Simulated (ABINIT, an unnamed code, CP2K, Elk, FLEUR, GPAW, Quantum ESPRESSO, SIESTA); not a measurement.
Code comparison for SiRu (Pm-3m, 2 atoms in the cell)

Self-consistent single point, at a second geometry (lattice scaled by 0.98). First geometry:

```
CELL_PARAMETERS angstrom
      2.91612     0.00000     0.00000
      0.00000     2.91612     0.00000
      0.00000     0.00000     2.91612
ATOMIC_POSITIONS crystal
  Si 0.50000 0.50000 0.50000
  Ru 0.00000 0.00000 0.00000
```

Shared settings, as the unnamed code writes them: kpoints.mp_grid.grid = 8 8 8; scf.occupations.method = fermi_dirac; scf.occupations.width = 0.0073 Ry. Potentials and cutoffs stand in the table.

| code | model | ΔF from the first geometry (meV/atom) | pressure (GPa) | cutoff |
|---|---|---|---|---|
| Quantum ESPRESSO | LDA (PZ), GBRV 1.5 ultrasoft (LDA) pseudopotentials | 8.1 | 11.28 | 40 Ry |
| ABINIT | LDA (PW92), PAW (JTH v2.0 LDA PAW) | 9.2 | 11.58 | 544 eV |
| FLEUR | LDA (Perdew-Zunger), all-electron FLAPW (FLEUR), scalar-relativistic valence | 11.4 | – | Kmax 4.5 1/bohr |
| GPAW | LDA (Perdew-Wang 92), GPAW PAW datasets LDA (gpaw-data 1.0.1) | 13.6 | 12.27 | 550 eV |
| CP2K | LDA (Pade form), GPW, DZVP-MOLOPT-SR-GTH basis, GTH-PADE potentials (GTH_POTENTIALS) | -30.1 | 1.80 | grid 500 Ry |
| Elk | LDA (PW92), all-electron FP-LAPW, Elk's shipped species files, LAPW+lo basis | 6.4 | – | rgkmax 8 |
| unnamed code | LDA (PW92), default PAW files made with PBE | 7.8 | 11.23 | 30.9 Ry |
| SIESTA | LDA PW92, numerical atomic orbitals TZP, PseudoDojo LDA standard norm-conserving potentials (rewritten from UPF to PSML) | 2.5 | 10.22 | grid 400 Ry |

A dash marks a value that a program does not give, or that is left out as unsure.

On the unnamed code's run: spin polarisation is off.

The spread over the programs that give each value: ΔF from the first geometry within 43.7 meV/atom; pressure within 10.47 GPa.

CP2K and SIESTA use small atom-centred bases, whose incompleteness enters pressures, forces and empty levels differently from a plane-wave cutoff. FLEUR and Elk treat all electrons, but the usual bases taken here (sphere radii, linearisation, local orbitals, empty states) were not tested for convergence, so the values are no reference for the others. The unnamed code's pressure is given at a fixed set of plane waves, as the other plane-wave codes print theirs; with its correction for the finite basis it is 11.28 GPa. The same LDA comes in different parametrisations, which differ slightly. In the pressure, CP2K (by 9.64) and SIESTA (by 1.21) lie more than 1 GPa from the median of the plane-wave programs.

The starting cell comes from a database of computed structures (which also holds hypothetical and non-ambient phases and stackings), without a prior relaxation at this level. For this run, on top of that: lattice scaled by 0.98.

Keys are those of the unnamed code.
